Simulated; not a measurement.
**Response to strain in ZnSiP2**

Take ZnSiP₂ in the chalcopyrite structure (space group I-42d, No. 122) as the base.

```
CELL_PARAMETERS angstrom
     -2.67654     2.67654     5.22259
      2.67654    -2.67654     5.22259
      2.67654     2.67654    -5.22259
ATOMIC_POSITIONS crystal
  Zn 0.00000 0.00000 0.00000
  Zn 0.75000 0.25000 0.50000
  Si 0.50000 0.50000 0.00000
  Si 0.25000 0.75000 0.50000
  P  0.87500 0.86045 0.48545
  P  0.13955 0.62500 0.01455
  P  0.37500 0.38955 0.51455
  P  0.61045 0.12500 0.98545
```

Cartesian axes are those of the cell as printed.

Strains are applied to the cell and any free atomic positions relax; under biaxial strain the out-of-plane vector relaxes too.

Level of theory: PBEsol, no spin-orbit coupling.

Notes on the quantities. energy relative to the base: free energy F.

```json
[
 {"biaxial strain, plane normal [001], relaxed out of plane (%)": "0", "energy relative to the base (meV/atom)": "0.0"},
 {"biaxial strain, plane normal [001], relaxed out of plane (%)": "0.75", "energy relative to the base (meV/atom)": "0.9"},
 {"biaxial strain, plane normal [001], relaxed out of plane (%)": "1.5", "energy relative to the base (meV/atom)": "?"},
 {"biaxial strain, plane normal [001], relaxed out of plane (%)": "2.25", "energy relative to the base (meV/atom)": "7.9"},
 {"biaxial strain, plane normal [001], relaxed out of plane (%)": "3", "energy relative to the base (meV/atom)": "13.9"}
]
```

Task: Fit ΔE = Aε² + Bε³ (ε in %) to the rows shown and predict the withheld row.

Result: Least squares on the printed values gives A = 1.61 and B = -0.022 meV/atom (largest residual 0.0 meV/atom); this predicts 3.5 meV/atom, and the run gives 3.6 meV/atom, in agreement.

No phonon test of stability was made.
